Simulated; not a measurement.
## (ZnTe)6/(CdSe)6 zinc blende (001) superlattice on InP (CdSe held in this type, which need not be the stable form)

A (001) superlattice of 6 double layers of ZnTe and 6 of CdSe (both in the zinc blende type), in-plane lattice that of InP; the cell holds Zn6Te6Cd6Se6; its two interfaces are unlike, and offsets are their mean (CdSe held in this type, which need not be the stable form). Offsets are the edge of CdSe less that of ZnTe.

These are PBE (plane waves to 420 eV, PAW) values and carry that method's errors. Scalar-relativistic, without spin–orbit coupling; with elements this heavy it can move edges by tenths of an eV. Its k-point mesh 6×6×1, Fermi–Dirac width 0.01 eV.

- period = 38.74 Å
- in-plane lattice vector = 4.215 Å
- strain of bulk ZnTe held on this lattice, in plane and along the normal = -3.55 %, then +3.65 %
- strain of bulk CdSe held on this lattice, in plane and along the normal = -3.80 %, then +5.07 %
- PBE gap of the superlattice over the mesh and listed points off it = 0.25 eV
- valence offset, CdSe less ZnTe (PBE) = -0.58 eV
- conduction offset, CdSe less ZnTe (PBE) = -1.26 eV
- alignment (PBE) = type III (broken gap)

```
CELL_PARAMETERS angstrom
      4.21475     0.00000     0.00000
      0.00000     4.21475     0.00000
      0.00000     0.00000    38.74353
ATOMIC_POSITIONS crystal
  Zn 0.00000 0.00000 0.99803
  Te 0.50000 0.00000 0.03927
  Zn 0.50000 0.50000 0.08050
  Te 0.00000 0.50000 0.12181
  Zn 0.00000 0.00000 0.16314
  Te 0.50000 0.00000 0.20443
  Zn 0.50000 0.50000 0.24578
  Te 0.00000 0.50000 0.28707
  Zn 0.00000 0.00000 0.32842
  Te 0.50000 0.00000 0.36971
  Zn 0.50000 0.50000 0.41109
  Te 0.00000 0.50000 0.45205
  Cd 0.00000 0.00000 0.50021
  Se 0.50000 0.00000 0.54227
  Cd 0.50000 0.50000 0.58439
  Se 0.00000 0.50000 0.62635
  Cd 0.00000 0.00000 0.66840
  Se 0.50000 0.00000 0.71037
  Cd 0.50000 0.50000 0.75241
  Se 0.00000 0.50000 0.79438
  Cd 0.00000 0.00000 0.83640
  Se 0.50000 0.00000 0.87838
  Cd 0.50000 0.50000 0.92038
  Se 0.00000 0.50000 0.96271
```
